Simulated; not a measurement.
**Amorphous Si28C16N24H8**

The cell was made by melting and quenching with the CHGNet potential and then relaxed with DFT. N atoms were pushed apart under 1.9 Å during the dynamics, to hinder bonds among them. The hot cell started wider than the set density and was brought back towards it in steps. It is the lowest in DFT energy of 2 quenches. It is a model cell: composition and starting density were chosen by hand, and all elements were melted together. No dispersion term was used.

Methods: PBE, scalar-relativistic without spin-orbit coupling; r2SCAN, scalar-relativistic without spin-orbit coupling; HSE06, scalar-relativistic without spin-orbit coupling. Geometry, pressure, stress and energy are those of the PBE run. Its sampling: a 2×2×2 Γ-centred mesh; Fermi-Dirac width 0.01 eV; collinear spin, started from moments on atoms (at the end a net moment of 0.0 μB, with unpaired spins of both signs, a broken-symmetry state; no other order was tried). Other functionals are single points at the zone centre (r2SCAN at 500 eV; exact exchange cut at the cell's faces), free to take moments where seeds were set. In the spin-polarised cell the level spacing at the Fermi energy can part levels of unlike spin. So small a spacing is comparable to the bands' dispersion over the mesh, so it is a value of this cell and mesh.

The number of atoms in the cell is 76 and the density (held, not predicted) is 2.31 g/cm^3. The volume per atom is 12.50 Å^3 and the pressure on a 2×2×2 Γ-centred mesh is -3.31 GPa. The largest force and stress component on that mesh (the relaxation ran on the zone centre alone) is 0.25 eV/Å and 4.1 GPa, the energy relative to beta Si3N4 + 6H silicon carbide + CH4 gas + graphite (lowest mix at this level among the phases computed, not always the ambient ones) comes out as 0.655 eV/atom and the level spacing at the Fermi energy on a 2×2×2 Γ-centred mesh (PBE) is 0.14 eV. The level spacing at the Fermi energy at the zone centre (PBE) is 0.33 eV and the level spacing at the Fermi energy at the zone centre (r2SCAN) is 0.45 eV. The level spacing at the Fermi energy at the zone centre (HSE06) comes out as 0.70 eV and the net moment comes out as 0.00 μB (unpaired spins of both signs, a broken-symmetry state).

Cut-offs for bonds: Si-Si 2.60 Å, Si-C 2.19 Å, Si-N 2.12 Å, Si-H 1.70 Å, C-C 1.78 Å, C-N 1.70 Å, C-H 1.32 Å, N-N 1.70 Å, N-H 1.26 Å, H-H 0.90 Å. Two cations that share two anions don't count as bonded, nor two that share one unless they lie closer than Si-Si 2.38 Å, Si-C 2.00 Å, C-C 1.63 Å.

```json
{
  "Mean coordination of Si": "3.75 (1 with 2, 5 with 3, 22 with 4)",
  "Mean coordination of C": "3.44 (9 with 3, 7 with 4)",
  "Mean coordination of N": "3.00 (2 with 2, 20 with 3, 2 with 4)",
  "Mean coordination of H": "1.00 (8 with 1)",
  "Mean Si-N bond": "1.786 Å (spread 0.059 Å, 63 counted)",
  "Mean Si-C bond": "1.929 Å (spread 0.094 Å, 27 counted)"
}
```

Its density started from a set value of 2.31 g/cm³. Cooling (nominally 760 K/ps over its main leg) ran many orders faster than in experiment, which tends to leave more defects and strain. One small periodic cell is one sample of the glass; other quenches scatter about these values. The volume was held where the preparation left it, at a PBE pressure of -3.3 GPa (tension). Stress components on the final sampling reach 4.1 GPa. On a 2×2×2 Γ-centred mesh force components of up to 0.25 eV/Å stay, since the relaxation ran on the zone centre alone.
